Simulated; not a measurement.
Start of a relaxation of (Ru,Rh) alloy cell RhRu3 (hexagonal close-packed start), prepared with a machine-learned potential:

```xyz
16
Lattice="0.0000 -4.7340 -4.3318 0.0004 4.7358 -4.3338 5.4667 -0.0007 4.3325" Properties=species:S:1:pos:R:3 pbc="T T T"
Rh     1.3618    -0.7886    -3.2537
Ru     5.4598     1.6062     1.0843
Ru     5.4497    -3.1467     1.0835
Ru     4.1063    -0.8034     1.0865
Ru     2.7407     1.5898    -3.3187
Ru     2.7501    -3.1623    -3.1783
Ru     1.3510     3.9388    -3.2487
Ru     4.1264    -0.8010    -3.2557
Ru     2.7451    -1.5992    -1.0633
Rh     1.3648     0.7937    -1.0677
Ru     1.3587     0.8103    -5.4446
Ru     0.0078     3.1499    -5.3857
Rh     4.0974     0.7867    -1.0829
Ru     4.1095    -3.9378    -1.0827
Rh     2.7370     3.1607    -1.0949
Ru    -0.0287    -1.5882    -5.4419
```

These are PBE (plane waves to 420 eV, PAW) values and carry that method's errors. No spin–orbit coupling; the runs are not spin-polarised. Its k-point mesh 6×6×6, Fermi–Dirac width 0.05 eV.

Held fixed: nothing of the cell; free forces relaxed under 0.03 eV/Å.

Problem. What does it relax into, and how much energy is released?

Solution. The energy falls by 0.081 eV, and the end has space group P1.

```xyz
16
Lattice="0.0022 -4.7169 -4.3087 0.0010 4.7142 -4.3057 5.4447 0.0007 4.3052" Properties=species:S:1:pos:R:3 pbc="T T T"
Rh     1.3586    -0.7859    -3.2316
Ru     5.4441     1.5846     1.0721
Ru     5.4424    -3.1428     1.0736
Ru     4.0795    -0.7896     1.0741
Ru     2.7276     1.5746    -3.2658
Ru     2.7284    -3.1532    -3.1981
Ru     1.3591     3.9282    -3.2287
Ru     4.0993    -0.7905    -3.2309
Ru     2.7260    -1.5840    -1.0686
Rh     1.3469     0.7834    -1.0665
Ru     1.3674     0.7954    -5.3927
Ru     0.0076     3.1416    -5.3681
Rh     4.0982     0.7736    -1.0781
Ru     4.0829    -3.9265    -1.0807
Rh     2.7259     3.1502    -1.0880
Ru    -0.0110    -1.5750    -5.3954
```
